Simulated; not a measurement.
**A computed series for Rh: response to strain**

Consider Rh in the fcc (Cu type) structure (space group Fm-3m, No. 225; a = 3.802 Å; relaxed with 0.1 eV smearing).

Strains are applied to the cell and any free atomic positions relax.

Computed with r2SCAN (plane waves to 500 eV, PAW, scalar-relativistic without spin-orbit coupling).

Candidates:
(a) isotropic strain +2.50 %
(b) isotropic strain +3.00 %
(c) isotropic strain +1.00 %
(d) isotropic strain +0.50 %
(e) isotropic strain +2.00 %

Notes on the quantities. energy relative to the base: free energy F.

**Question.** Order them by energy relative to the base, highest first.

**Answer.** (b) isotropic strain +3.00 % (+86 meV/atom), (a) isotropic strain +2.50 % (+61 meV/atom), (e) isotropic strain +2.00 % (+40 meV/atom), (c) isotropic strain +1.00 % (+10 meV/atom), (d) isotropic strain +0.50 % (+2.6 meV/atom)

No phonon test of stability was made. All final runs are without spin polarisation. Rh lies near a magnetic instability that expansion can trigger; it was not tested.

The program is a quantum-chemistry and plane-wave code.
